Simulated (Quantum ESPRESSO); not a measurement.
The steps of a band-structure calculation for a (001) slab of MgH2 (cut from a parent of space group no. 136; 18 atoms in the cell) with Quantum ESPRESSO.

Computed with PBE, GBRV 1.5 ultrasoft (PBE) pseudopotentials (plane waves; Quantum ESPRESSO).

Step 1 (scf):

```fortran
&control
    calculation = 'scf'
    prefix = 'scf'
    outdir = './out'
    pseudo_dir = './'
    tprnfor = .true.
    tstress = .true.
/
&system
    ibrav = 0
    nat = 18
    ntyp = 2
    ecutwfc = 40
    ecutrho = 200
    occupations = 'smearing'
    smearing = 'gaussian'
    degauss = 0.0147
/
&electrons
    conv_thr = 1.0d-10
    mixing_beta = 0.3
    mixing_mode = 'local-TF'
/
ATOMIC_SPECIES
Mg    24.3050  mg_pbe_v1.4.uspp.F.UPF
H      1.0080  h_pbe_v1.4.uspp.F.UPF
ATOMIC_POSITIONS angstrom
Mg    2.2408967133    2.2611089686    5.0157520773
Mg   -0.0531651704    0.0042528555    6.4648119969
Mg    2.2546535817    2.2398670746    7.9738327755
Mg   -0.0339870305    0.0429269804    9.4899334806
Mg    2.2719962787    2.2149901083   10.9888325865
Mg    0.0330424489   -0.0061688788   12.5534264178
H     3.0843274927    3.0874253622    6.4601619711
H     1.2766937910    1.3597587740    6.4787795556
H     3.5799642261    0.8355294216    4.9690420437
H     0.8423071303    3.5699588239    4.9330655283
H     3.1211751281    3.1065273985    9.5123445072
H     1.3785922088    1.3447170956    9.5220116661
H     3.6714140494    0.9011308369    8.0211896172
H     0.8571025907    3.5729984965    7.9998449499
H     3.1397757751    3.1459580840   12.4785540099
H     1.4029498791    1.3918879781   12.5309804286
H     3.6250668779    0.9288549780   10.9815428844
H     0.8823645524    3.5734506422   10.9573312839
K_POINTS automatic
2 2 1  0 0 0
CELL_PARAMETERS angstrom
   4.4766900000     0.0000000000     0.0000000000
   0.0000000000     4.4766900000     0.0000000000
   0.0000000000     0.0000000000    17.4813000000
```

Step 2 (bands):

```fortran
&control
    calculation = 'bands'
    prefix = 'scf'
    outdir = './out'
    pseudo_dir = './'
    verbosity = 'high'
/
&system
    ibrav = 0
    nat = 18
    ntyp = 2
    ecutwfc = 40
    ecutrho = 200
    occupations = 'smearing'
    smearing = 'gaussian'
    degauss = 0.0147
    nbnd = 51
/
&electrons
    conv_thr = 1.0d-10
    startingwfc = 'random'
    diago_thr_init = 1.0d-6
    diagonalization = 'cg'
/
ATOMIC_SPECIES
Mg    24.3050  mg_pbe_v1.4.uspp.F.UPF
H      1.0080  h_pbe_v1.4.uspp.F.UPF
ATOMIC_POSITIONS angstrom
Mg    2.2408967133    2.2611089686    5.0157520773
Mg   -0.0531651704    0.0042528555    6.4648119969
Mg    2.2546535817    2.2398670746    7.9738327755
Mg   -0.0339870305    0.0429269804    9.4899334806
Mg    2.2719962787    2.2149901083   10.9888325865
Mg    0.0330424489   -0.0061688788   12.5534264178
H     3.0843274927    3.0874253622    6.4601619711
H     1.2766937910    1.3597587740    6.4787795556
H     3.5799642261    0.8355294216    4.9690420437
H     0.8423071303    3.5699588239    4.9330655283
H     3.1211751281    3.1065273985    9.5123445072
H     1.3785922088    1.3447170956    9.5220116661
H     3.6714140494    0.9011308369    8.0211896172
H     0.8571025907    3.5729984965    7.9998449499
H     3.1397757751    3.1459580840   12.4785540099
H     1.4029498791    1.3918879781   12.5309804286
H     3.6250668779    0.9288549780   10.9815428844
H     0.8823645524    3.5734506422   10.9573312839
K_POINTS crystal_b
4
  0.50000000   0.50000000   0.00000000  10  ! M
  0.00000000   0.00000000   0.00000000   7  ! G
  0.00000000   0.50000000   0.00000000   7  ! X
  0.50000000   0.50000000   0.00000000   1  ! M
CELL_PARAMETERS angstrom
   4.4766900000     0.0000000000     0.0000000000
   0.0000000000     4.4766900000     0.0000000000
   0.0000000000     0.0000000000    17.4813000000
```

Step 3 (bands.x):

```fortran
&bands
    prefix = 'scf'
    outdir = './out'
    filband = 'bands.dat'
    lsym = .false.
/
```

Output of bands (abridged):

```
     Atomic positions and unit cell read from directory:
     ./out/scf.save/
     G-vector sticks info
     --------------------
     sticks:   dense  smooth     PW     G-vecs:    dense   smooth      PW
     Sum        1137     917    277               112885    80665   12805

     bravais-lattice index     =            0
     lattice parameter (alat)  =       8.4597  a.u.
     unit-cell volume          =    2364.2009 (a.u.)^3
   [... lines left out ...]

     negative rho (up, down):  4.712E-05 0.000E+00

     Band Structure Calculation
     CG style diagonalization

     ethr =  1.00E-06,  avg # of iterations = 28.6

     End of band structure calculation

          k = 0.5000 0.5000 0.0000 ( 10016 PWs)   bands (ev):

   -75.9560 -75.8219 -74.9166 -74.9135 -74.6912 -74.6721 -42.7649 -42.7580
   -42.6339 -42.6322 -42.6218 -42.5055 -41.7011 -41.6977 -41.6832 -41.6817
   -41.6789 -41.6730 -41.4747 -41.4605 -41.4581 -41.4543 -41.4400 -41.4352
    -4.7789  -4.7088  -4.0313  -3.8671  -3.8077  -3.6282  -3.1346  -2.9606
    -2.9350  -2.8649  -2.2676  -2.2199   1.7729   1.8820   2.7829   2.8462
     3.8691   3.9782   4.2206   4.3818   5.6640   5.8023   5.8891   6.0547
     6.5025   6.5479   6.5858

          k = 0.4500 0.4500 0.0000 ( 10048 PWs)   bands (ev):

   -75.9560 -75.8219 -74.9166 -74.9135 -74.6912 -74.6721 -42.7649 -42.7580
   -42.6339 -42.6322 -42.6218 -42.5055 -41.7011 -41.6977 -41.6833 -41.6817
   -41.6789 -41.6730 -41.4747 -41.4604 -41.4581 -41.4544 -41.4399 -41.4352
    -4.9789  -4.7254  -4.1462  -3.9537  -3.7065  -3.4526  -3.0666  -2.9719
    -2.9171  -2.7668  -2.2497  -2.1810   1.8131   1.8639   2.8195   2.9817
     3.6453   4.0221   4.2694   4.6914   5.2833   5.7110   5.9130   6.0643
     6.4527   6.6070   6.6486

   [... 23 blocks of this kind left out ...]
```

Output of bands.x (abridged):

```
     Reading xml data from directory:

     ./out/scf.save/

     G-vector sticks info
     --------------------
     sticks:   dense  smooth     PW     G-vecs:    dense   smooth      PW
     Sum        1137     917    277               112885    80665   12805

     negative rho (up, down):  4.712E-05 0.000E+00
     Reading collected, re-writing distributed wavefunctions
     high-symmetry point:  0.5000 0.5000 0.0000   x coordinate   0.0000
     high-symmetry point:  0.0000 0.0000 0.0000   x coordinate   0.7071
     high-symmetry point:  0.0000 0.5000 0.0000   x coordinate   1.2071
     high-symmetry point:  0.5000 0.5000 0.0000   x coordinate   1.7071

     Plottable bands (eV) written to file bands.dat.gnu
     Bands written to file bands.dat

   JOB DONE.
```

The gap along the path is 2.81 eV.

The starting cell comes from a database of computed structures (which also holds hypothetical and non-ambient phases and stackings), without a prior relaxation at this level. The slab is cut from that crystal, and its faces are unrelaxed. Its atoms were displaced at random.
